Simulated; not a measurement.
The reference is ZrO2 in the fluorite structure (space group Fm-3m, No. 225).

```
CELL_PARAMETERS angstrom
      0.00000     2.55794     2.55794
      2.55794     0.00000     2.55794
      2.55794     2.55794     0.00000
ATOMIC_POSITIONS crystal
  Zr 0.00000 0.00000 0.00000
  O  0.25000 0.25000 0.25000
  O  0.75000 0.75000 0.75000
```

Cartesian axes are those of the cell as printed.

Calculations: PBE, scalar-relativistic without spin-orbit coupling, earlier PAW set.

For the base:

Smallest direct gap: 3.75 eV
Band gap: 3.32 eV

One thing is altered: tensile biaxial strain of 2.90 % in the plane normal to [110], as in epitaxy on a mismatched substrate; the out-of-plane cell vector and the atoms relax.

### Question
Predict the new energy relative to the base.

### Answer
The energy increases by 21 meV/atom.

### Question
What does the calculation give for the smallest direct gap after the change?

### Answer
The smallest direct gap falls by 0.31 eV to 3.44 eV.

### Question
Predict the new ratio −ε⊥/ε∥.

### Answer
The ratio −ε⊥/ε∥ is 0.86.

### Question
What happens to the band gap?

### Answer
The band gap falls by 0.32 eV, from 3.32 eV to 3.00 eV.

A biaxial case was relaxed in a doubled cell and then solved in the primitive one. No phonon test of stability was made. This is not the structure that ZrO2 has at room temperature and ambient pressure.
